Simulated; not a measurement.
# Al2O3 (space group Amm2, No. 38; a hypothetical phase, not in the database extracts checked)

```cif
data_Al2O3
_chemical_formula_sum 'Al2 O3'
_space_group_name_H-M_alt 'P 1'
_space_group_IT_number 1
_cell_length_a 2.82268
_cell_length_b 4.93294
_cell_length_c 4.93294
_cell_angle_alpha 65.346
_cell_angle_beta 90.000
_cell_angle_gamma 90.000
loop_
_space_group_symop_operation_xyz
  'x, y, z'
loop_
_atom_site_label
_atom_site_type_symbol
_atom_site_fract_x
_atom_site_fract_y
_atom_site_fract_z
_atom_site_occupancy
Al1 Al 0.00000 0.08826 0.08826 1
Al2 Al 0.50000 0.74318 0.74318 1
O1 O 0.50000 0.35281 0.90522 1
O2 O 0.50000 0.90522 0.35281 1
O3 O 0.00000 0.86902 0.86902 1
```

Computed with PBEsol (PAW, no spin-orbit coupling). Settings: 12×8×8 k-points, 0.05 eV Fermi–Dirac smearing.

```yaml
volume_per_atom: 12.49 Å³
density: 2.71 g/cm³
band_gap: 4.01 eV, indirect, T → Γ
electron_mass: 0.41 mₑ along a, 0.45 mₑ along b − c, 0.50 mₑ along b + c (vectors of the cell above)
Lowest conduction-band minima above the VBM: Γ 4.01 eV
total_energy: -547.789 eV/atom (σ→0; compares only within this code and set-up)
```

Effective masses come from finite differences of ±0.01 Å⁻¹. Whether these cells are dynamically stable was not tested. The base started in Cc and relaxed to Amm2 at this level.
